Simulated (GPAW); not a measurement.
Band structure of AlB2 (P6/mmm, 3 atoms in the cell).

```yaml
crystal:
  lattice:
    - [1.51599, -2.62577, 0.00000]
    - [1.51599, 2.62577, 0.00000]
    - [0.00000, 0.00000, 3.28380]
  atoms:
    - { symbol: Al, position: [0.00000, 0.00000, 0.00000] }
    - { symbol: B, position: [0.33333, 0.66667, 0.50000] }
    - { symbol: B, position: [0.66667, 0.33333, 0.50000] }
```

Method: PBE, GPAW PAW datasets PBE (gpaw-data 1.0.1) (plane waves; GPAW).

Settings: mode = pw; ecut = 950 eV; xc = PBE; kpts = 16 16 13; mesh shift (steps) = 0 0 0; occupations.name = methfessel-paxton; occupations.width = 0.136 eV; occupations.order = 0; nbands = -11; convergence.density = 1e-05 e/electron; symmetry.symmorphic = false; symmetry.tolerance = 0.0005; maxiter = 150; bandpath_npoints = 40.

The starting cell has typed, rounded lattice constants, without a prior relaxation at this level. Its lattice was rescaled by a random factor within 2.5 % of one.

Levels in eV from the Fermi level, bands 1 to 8:
```csv
point,1,2,3,4,5,6,7,8
Γ,-15.71,-5.15,-1.72,-1.72,-0.70,3.17,3.17,6.55
M,-11.33,-11.08,-4.72,-1.45,0.98,1.13,3.22,3.77
K,-9.98,-9.98,-9.33,0.22,0.22,4.13,4.13,4.97
A,-13.69,-11.25,-1.07,-1.07,4.31,4.31,6.19,9.08
L,-9.61,-9.58,-6.89,-5.13,-4.02,3.42,4.54,4.59
H,-8.41,-8.41,-8.09,-5.22,-5.22,-1.77,8.63,10.67
```

Bands cross the Fermi level along this path, so the cell is metallic at this level.
